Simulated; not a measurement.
The complex Si vacancy + N on the C site in 6H silicon carbide (the Si(h) site; C(h) 1.90 Å away, along c) and its isolated parts, with the Fermi level 1.00 eV above the valence-band maximum, each in its stable bound charge state.

Calculation: PBE, PAW (plane waves to 420 eV). Details: 144-site cell; 2×2×1 shifted k-points; host gap 2.01 eV; charged states image-corrected; not converged in cell size; flagged in the runs: for some of the defects a host whose relaxation on this sampling wasn't shown to rest.

```tsv
defect	charge	E_f, elements as references (eV)
Si vacancy [the Si(h) site]	−1	7.28
N on the C site [the C(h) site]	+1	-1.09
Si vacancy + N on the C site [started at the Si(h) site; C(h) 1.90 Å away, along c]	−1	4.46
```

Binding energy, the parts less the complex: 7.28 + -1.09 − (4.46) = 1.73 eV, bound. The charge changes by −1 on pairing, so the value moves with the Fermi level.
